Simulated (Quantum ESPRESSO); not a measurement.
A self-consistent single point of ZnS (P6_3mc, 12 atoms in the cell) with Quantum ESPRESSO.

Method: PBE, GBRV 1.5 ultrasoft (PBE) pseudopotentials (plane waves; Quantum ESPRESSO).

```
ZnS
1.0
    3.73637     0.00000     0.00000
   -1.86818     3.23579     0.00000
    0.00000     0.00000    18.32758
Zn S
6 6
Direct
  0.33333   0.66667   0.83326
  0.66667   0.33333   0.33326
  0.66667   0.33333   0.66686
  0.33333   0.66667   0.16686
  0.00000   0.00000   0.49994
  0.00000   0.00000   0.99994
  0.33333   0.66667   0.95812
  0.66667   0.33333   0.45812
  0.66667   0.33333   0.79171
  0.33333   0.66667   0.29171
  0.00000   0.00000   0.62511
  0.00000   0.00000   0.12511
```

Reference input (self-consistent single point, DFT, PBE, plane waves, GBRV 1.5 ultrasoft (PBE) pseudopotentials): ecutwfc = 50 Ry; ecutrho = 250 Ry; occupations = fixed; potentials = {Zn: zn_pbe_v1.uspp.F.UPF, S: s_pbe_v1.4.uspp.F.UPF}; K_POINTS = automatic 4 4 1 0 0 0; nbnd = 84; conv_thr = 1e-10 Ry. This run's input differs from it in these lines:

```diff
@@ -15,3 +15,3 @@
  ecutwfc = 50,
- ecutrho = 250,
+ ecutrho = 100,
  occupations = 'fixed',
```

Log, with long lists cut:

```
     Self-consistent Calculation

     iteration #  1     ecut=    50.00 Ry     beta= 0.70

     Threshold (ethr) on eigenvalues was too large:
     Diagonalizing with lowered threshold

     total energy              =   -2914.31760458 Ry
     estimated scf accuracy    <       0.64501780 Ry

     iteration #  2     ecut=    50.00 Ry     beta= 0.70

     total energy              =   -2914.47066637 Ry
     estimated scf accuracy    <       0.51813659 Ry

     iteration #  3     ecut=    50.00 Ry     beta= 0.70

     total energy              =   -2914.58330176 Ry
     estimated scf accuracy    <       0.01700912 Ry

   [... 8 blocks of this kind left out ...]

     iteration # 12     ecut=    50.00 Ry     beta= 0.70

     total energy              =   -2914.58747015 Ry
     estimated scf accuracy    <          2.4E-09 Ry

     iteration # 13     ecut=    50.00 Ry     beta= 0.70
     End of self-consistent calculation

     highest occupied, lowest unoccupied level (ev):     7.7266   10.1455

!    total energy              =   -2914.58747015 Ry
     estimated scf accuracy    <          5.5E-11 Ry

     convergence has been achieved in  13 iterations

     Forces acting on atoms (cartesian axes, Ry/au):

     atom    1 type  1   force =     0.00000000    0.00000000    0.00058624
     atom    2 type  1   force =     0.00000000   -0.00000000    0.00058624
     atom    3 type  1   force =    -0.00000000    0.00000000    0.00053636
     atom    4 type  1   force =     0.00000000   -0.00000000    0.00053636
     atom    5 type  1   force =     0.00000000    0.00000000    0.00102580
     atom    6 type  1   force =     0.00000000    0.00000000    0.00102580
   [... lines left out ...]

     Total force =     0.002540     Total SCF correction =     0.000037

          total   stress  (Ry/bohr**3)                   (kbar)     P=       75.05
   0.00052057   0.00000000   0.00000000           76.58        0.00        0.00
   0.00000000   0.00052057   0.00000000            0.00       76.58        0.00
  -0.00000000  -0.00000000   0.00048948           -0.00       -0.00       72.01

   JOB DONE.
```

The run converged in 13 iterations. Against the reference run the free energy goes down by 1.0 meV/atom, the pressure hardly changes (7.43 to 7.51 GPa), the largest force goes from 0.031 to 0.026 eV/Å and the gap on the mesh hardly changes (2.417 to 2.419 eV).

The starting cell comes from a database of computed structures (which also holds hypothetical and non-ambient phases and stackings), without a prior relaxation at this level. Its lattice was rescaled by a random factor within 2.5 % of one.

Cost on one core of a shared machine: roughly 40 s.
